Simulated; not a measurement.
For LaC2 (I4/mmm, No. 139), PBE-D3(BJ) (PAW) gives:

- lattice parameter a = 3.913 Å
- lattice parameter c = 6.541 Å

Task: What does r²SCAN-D4 (PAW) give for the same quantities?

Result: 
- lattice constant a: 3.941 Å (grows by 0.7 %)
- lattice parameter c: 6.562 Å (goes up by 0.3 %)

Changes are worked out from the printed values.

Unless a cell is named, each level is at its own relaxed cell (PBE-D3(BJ) 16.69, r²SCAN-D4 16.98 Å³/atom).

The program's density-functional and Hartree–Fock values are scalar-relativistic unless marked +SOC, with PAW data made under PBE.
